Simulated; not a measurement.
# Worked example: self-consistent single point of CsCl (I4mm, 2 atoms in the cell) in the unnamed code

Method of the run: LDA (PW92), default PAW files made with PBE (plane waves; the unnamed code).

Input:

Unnamed-code input:
```yaml
crystal:
  lattice:
    - [0.00000000, 3.49603000, 3.49603000]
    - [3.49603000, 0.00000000, 3.49603000]
    - [3.49603000, 3.49603000, 0.00000000]
  atoms:
    - { symbol: Cs, position: [0.00715100, 0.00715100, -0.00715100] }
    - { symbol: Cl, position: [0.50000000, 0.50000000, 0.50000000] }
basis:
  ecutwfc: 420.0
kpoints:
  mp_grid: { grid: [6, 6, 6] }
hamiltonian:
  xc: lda
  pseudopotentials: { kind: paw }
scf:
  occupations: { method: fixed }
output:
  forces: true
  eigenvalues: true
  stress: true
```

Output, abridged:

```
WARN dft: RAYON_NUM_THREADS=1 ignored (pool sized by the plan → 1); use --threads N
Pseudopotentials: kind: paw
Pseudopotential: Cs, paw, valence charge 9
Pseudopotential: Cl, paw, valence charge 7
Crystal: 2 atoms, lattice volume = 85.459 Å³
Basis set: ecut = 420 eV, 1687 PW (Γ)
Bands: 12, of which v1, the nominal top of the filled ones, is band 8 counted from 1 (7 counted from 0)
Symmetry: 8 space group operations
Space group: I4mm (ITA 107), of the structure as read, at distance tolerance 4.4e-5 Å
k-points: 30 of 216 (time reversal used)
PAW frozen core: Cs, regenerated for the run's functional, and the local potential with it
PAW frozen core: Cl, regenerated for the run's functional, and the local potential with it
Initial density: superposition of atomic densities (neutral atoms: chi_scale 0, normalization atom), corrected by the library's trained network
Initial wavefunctions: pseudopotential atomic-orbital guess
Eigensolver: davidson
Functional: x = slater, c = lda
SCF iter   1: F=—  HF=-6552.878336 eV  |F-HF|=—  |Δ(HF+E_count)|=         —  Δρ=4.62e-3  dr2=2.33e-2  ethr=1.77e-3  ⟨swp⟩=5.2  Hψ=1971  notcnv=0  defer=55
all-band conjugate gradients solve this SCF's bands
preconditioner: auto → none
SCF iter   2: F=—  HF=-6552.871270 eV  |F-HF|=—  |Δ(HF+E_count)|=   7.07e-3  Δρ=2.21e-3  dr2=2.40e-3  ethr=1.45e-4  ⟨swp⟩=2.0  Hψ=752  notcnv=0  defer=58
SCF iter   3: F=—  HF=-6552.870639 eV  |F-HF|=—  |Δ(HF+E_count)|=   6.30e-4  Δρ=8.89e-4  dr2=4.49e-4  ethr=1.50e-5  ⟨swp⟩=2.0  Hψ=568  notcnv=0  defer=60
SCF iter   4: F=—  HF=-6552.870526 eV  |F-HF|=—  |Δ(HF+E_count)|=   1.13e-4  Δρ=4.67e-5  dr2=8.17e-7  ethr=2.81e-6  ⟨swp⟩=1.6  Hψ=453  notcnv=0  defer=32
SCF iter   5: F=—  HF=-6552.870526 eV  |F-HF|=—  |Δ(HF+E_count)|=   2.67e-7  Δρ=1.20e-5  dr2=5.99e-8  ethr=5.11e-9  ⟨swp⟩=2.5  Hψ=564  notcnv=0  defer=6
SCF iter   6: F=-6552.870526 eV  HF=-6552.870526 eV  |F-HF|=3.02e-9  |Δ(HF+E_count)|=   9.80e-9  Δρ=1.62e-6  dr2=3.77e-9  ethr=3.74e-10  ⟨swp⟩=5.2  Hψ=1940  notcnv=0
SCF 1 converged in 6 iterations: F = -6552.870526 eV  dr2 = 3.77e-9
SCF converged after 6 iterations
Free energy (F): -6552.870526 eV
Harris-Foulkes:  -6552.870526 eV  (|F-HF|=3.02e-9)
Internal energy: -6552.870526 eV  (E = F + TS)
E sigma→0 (E₀):  -6552.870526 eV
Fermi energy:    0.906679 eV
--- Per-component energies (eV) ---
  E_band       = -82.867113
  E_kinetic    = 303.581193
  E_local      = -535.468947  (includes V_loc(G=0)·N_el)
  E_nonlocal   = 62.711998
  E_hartree    = 178.074965
  E_xc         = -279.036439
  E_vxc        = -248.485385  (∫ρ·V_xc dr)
  E_paw        = -5528.121160  (= ΣΔE_a)
  E_vpaw       = -21.356856  (= ΣTr[D̂ρ^β])
  E_aug_tail   = 0.000098  (compensation charges beyond the density's cutoff)
  E_ewald      = -755.073282
  E_core_change = 0.461048  (= ΣΔE_core)
  E_smearing   = -0.000000  (= −TS)
  E_closure    = 0.000000  (closes the sum)
  Σ components = -6552.870526   (vs F -6552.870526, Δ=0.00e0)
--- Forces (eV/Å), atoms counted from 1 ---
  atom   1  Cs    -0.00000000     0.00000000    -0.03581284
  atom   2  Cl     0.00000000     0.00000000     0.03583604
  max |Σ_I F_I| component: 2.32e-5 eV/Å
--- Stress (GPa, compression-positive) ---
       -1.612360       0.000000       0.000000
        0.000000      -1.612360       0.000000
        0.000000       0.000000      -1.578756
  P = ⅓ Tr σ = -1.6012 GPa (-16.012 kbar)
  The stress holds the Pulay correction. Without it, at fixed plane waves, as pw.x and ABINIT print it: P = -1.6021 GPa
--- Band table (eV; the first three rows and the last of 30) ---
  k-point 0: bands = ["-18.0400", "-10.9113", "-4.6854", "-4.6846", "-4.6846", "0.8808", "0.8808", "0.8817", "5.4104", "7.7144", "7.7158", "7.7158"]
  k-point 1: bands = ["-18.0311", "-10.9269", "-4.7170", "-4.6884", "-4.6882", "0.6761", "0.7844", "0.7855", "6.0023", "7.5634", "8.0186", "8.0188"]
  k-point 2: bands = ["-18.0131", "-10.9583", "-4.7799", "-4.6956", "-4.6950", "0.3423", "0.6036", "0.6047", "7.2116", "7.6924", "8.8300", "8.8302"]
  k-point 29: bands = ["-17.9954", "-10.9153", "-5.1383", "-4.8648", "-4.8648", "0.8973", "0.9060", "0.9060", "6.1089", "7.9929", "9.6248", "9.7368"]
```

The run converged in 6 iterations.

The starting cell comes from a database of computed structures (which also holds hypothetical and non-ambient phases and stackings), without a prior relaxation at this level. Its lattice was rescaled by up to half a per cent. One atom was moved a little off its site on purpose. The unnamed code's pressure includes its estimate of the finite-basis (Pulay) stress.
